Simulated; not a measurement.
**SrO2 (Pnma, No. 62, 12 atoms in the cell; start mp-726705): properties by level of theory**

```json
[
 {"level (code)": "LDA", "equilibrium volume per atom (Å³/atom)": "15.73", "formation enthalpy (eV/atom)": "-2.202"},
 {"level (code)": "r²SCAN-D4", "equilibrium volume per atom (Å³/atom)": "15.05", "formation enthalpy (eV/atom)": "-2.116"},
 {"level (code)": "r²SCAN+rVV10", "equilibrium volume per atom (Å³/atom)": "14.85", "formation enthalpy (eV/atom)": "-2.140"}
]
```

Caveats: LDA's relaxation ended in a different structure of the same space group (a, b, c = 7.74, 4.81, 5.07 Å) from that of the two r²SCAN levels (8.43, 4.89, 4.38 Å with D4), so its larger volume and its formation enthalpy don't show the functional's effect on one structure; the relaxation could not lower the start's symmetry, so the cell can be a saddle point above a distorted one (LDA, r²SCAN-D4, r²SCAN+rVV10). The program's density-functional and Hartree–Fock values are scalar-relativistic unless marked +SOC, with PAW data made under PBE.

Computed values are for the static lattice.

A start named mp-… is a Materials Project structure, which need not be a measured phase.

The program is a quantum-chemistry and plane-wave code.
